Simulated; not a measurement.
Data:

```
CELL_PARAMETERS angstrom
      2.58431     0.00000     0.00000
      1.29216     2.23808     0.00000
      1.29216    -0.74603     2.08994
ATOMIC_POSITIONS crystal
  B  0.00008 0.99996 0.99989
  N  0.49992 0.25004 0.75011
```

No spin polarisation.

Level of theory: plane-wave PAW DFT at the PBE level (unnamed code 420 eV), spin-orbit coupling left out. Γ-centred 16×16×16 mesh, Fermi–Dirac width 0.05 eV.

**Question.** Estimate the band gap.

**Answer.** 4.42 eV.

**Question.** Predict the valence-band top at Γ (three highest levels, from the VBM).

**Answer.** 0.00, -0.04, -0.04 eV.

The cells carry an imposed strain or load. Whether these cells are dynamically stable was not tested. The cell was made from BN in the zinc blende structure (space group F-43m, No. 216) by this change: biaxial strain +0.83 %, plane normal [111], relaxed out of plane.
